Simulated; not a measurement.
Carrier properties of CaO under load (space group R-3m)

```
CELL_PARAMETERS angstrom
      0.04264     2.38579     2.38579
      2.38579     0.04264     2.38579
      2.38579     2.38579     0.04264
ATOMIC_POSITIONS crystal
  Ca 0.00000 0.00000 0.00000
  O  0.50000 0.50000 0.50000
```

Method: PBE, rigid bands (plane waves, PAW, scalar-relativistic). Condition of this run: biaxial stress in (111) of 4.4 GPa (compression positive) (the target of the relaxation). Cell: cell and atoms relaxed with PBEsol, then loaded as said.

The band gap is 3.60 eV, the electron conductivity mass (300 K, dilute) comes out as 0.56 mₑ and the hole conductivity mass (300 K, dilute) comes out as 1.37 mₑ. The effective density of states N_c (300 K) comes out as 3.9e19 cm⁻³ and the effective density of states N_v (300 K) comes out as 9.3e19 cm⁻³. The density-of-states mass, electrons comes out as 1.34 mₑ and the density-of-states mass, holes is 2.4 mₑ. The Seebeck coefficient, n-type 1e19 cm⁻³, 300 K is -332 μV/K and the best n-type power factor at 300 K for τ = 10 fs (best axis; densities from 1e16 to 1e21 cm⁻³ tried, whether or not they can be reached) is 11.3 μW/(cm·K²) at 1e20 cm⁻³. The Seebeck coefficient, p-type 1e19 cm⁻³, 300 K is 416 μV/K.

Rigid bands; masses and Seebeck coefficients take one relaxation time τ for all states and one kind of carrier; polarons and phonon drag are left out. Spin-orbit coupling is left out; where it splits the top of the valence band, N_v and the p-type Seebeck coefficient come out somewhat high without it. Geometry: cell and atoms relaxed with PBEsol.
